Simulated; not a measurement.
# PbTiO3 under a change: electrons 3.0×10^21 cm⁻³

The reference is PbTiO3 in the cubic perovskite structure (space group Pm-3m, No. 221; a = 3.935 Å).

The change: 0.183 electrons added to each cell, a density of 3.0×10^21 cm⁻³, with a uniform compensating background at fixed cell and a 300 K Fermi–Dirac width.

Level of theory: r2SCAN, PAW, 500 eV (spin-orbit coupling left out). Γ-centred 12×12×12 mesh, Fermi–Dirac width 0.0259 eV.

```tsv
quantity	base	changed	shift
gap between the host's bands	1.92 eV	2.24 eV	+0.32 eV
gap character	indirect, X → Γ	indirect, X → Γ	–
valley order (the lowest conduction-band minima on the path, energy above the VBM, named in the base's zone)	Γ 1.92 eV	Γ 2.24 eV; a point along ⟨111⟩, about 0.7 Å⁻¹ from Γ 3.17 eV	–
Fermi level relative to the doped band's edge (positive inside the band; to 0.05 eV)	–	+0.15 eV	–
```

Final structure:

```
PbTiO3
1.0
    3.93504     0.00000     0.00000
    0.00000     3.93504     0.00000
    0.00000     0.00000     3.93504
Pb Ti O
1 1 3
Direct
  0.00000   0.00000   0.00000
  0.50000   0.50000   0.50000
  0.00000   0.50000   0.50000
  0.50000   0.50000   0.00000
  0.50000   0.00000   0.50000
```
Cell charge -0.182797.

Charged cell with a jellium background: band edges are those of the host's band count, energies are not comparable with the neutral cell, and many-body gap narrowing is missing. With Pb present, leaving out spin-orbit coupling can change the band edges. Stability against distortions was not tested. All final runs are without spin polarisation. Many cubic perovskites are stable only at high temperature; tilts and polar distortions were not tested. This is not the structure that PbTiO3 has at room temperature and ambient pressure.
